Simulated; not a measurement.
N vacancy (broken-bond start) in wurtzite GaN: one set of geometries, relaxed with PBE, evaluated (PAW, plane waves to 420 eV, 500 eV under r2SCAN) with PBE, r2SCAN.

Set-up: 96-site cell; 2×2×2 shifted k-points; start: the N site; a neighbour pushed 0.95 Å away from the vacancy, along c; not converged in cell size; flagged in the runs: a host whose relaxation on this sampling wasn't shown to rest.

| quantity | PBE | r2SCAN |
|---|---|---|
| host gap (eV) | 1.71 | 2.12 |
| ε(+2/+1) above the VBM (eV) | not bound | not settled |
| carrier at charge +2 | hole spread over the cell | not settled |
| neutral formation energy against N2 molecule in a box (eV) | 3.71 | 4.49 |

PBE narrows the gap by 0.41 eV against r2SCAN.

"Not bound" means that the carrier spreads over host band states in this cell; a shallow level, bound over tens of ångströms, can't be resolved here. The pushed neighbour relaxes back: the four Ga atoms end 1.98 to 2.03 Å from the emptied site at charge +1, and 2.15 to 2.23 Å at +2. So strong an outward move suggests that the vacancy's own state takes part in the hole, mixed with the host's valence band. "Not settled" means that the computed level lies within 0.1 eV of a band edge or past it.

In the neutral cell, the extra electron sits in the host's conduction band under both functionals, not in a level of the vacancy. The shifted mesh puts it above the band's minimum, and no band-filling correction is taken, so both neutral formation energies are too high for an isolated vacancy with its electron at the band edge.

The program is a quantum-chemistry and plane-wave code.
